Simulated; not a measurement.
# How the band gap of YN (model structure, started from the tenorite type, Fm-3m, No. 225, 4 atoms in the cell) moves with the method

No measured value is used here.

```tsv
level (code)	value (eV)	cell (Å³/atom)
PBE	0.21	14.76
PBEsol	0.08	14.31
PBE-D3(BJ)	0.17	14.43
```

Computed values are for a static lattice. Levels without +SOC have no spin–orbit coupling; where heavier elements are present it shifts gaps, mostly down, and can invert bands.  PBE, PBEsol, PBE-D3(BJ): the gap is read on the k mesh or supercell of the run alone and can be too large. Each level is taken at its own relaxed cell. The program's density-functional and Hartree–Fock values are scalar-relativistic unless marked +SOC, with PAW data made under PBE.

A model structure was made by putting elements into a prototype or built by hand; here it ended with the formula and space group of a phase in our tables.

The program is an electronic-structure code.
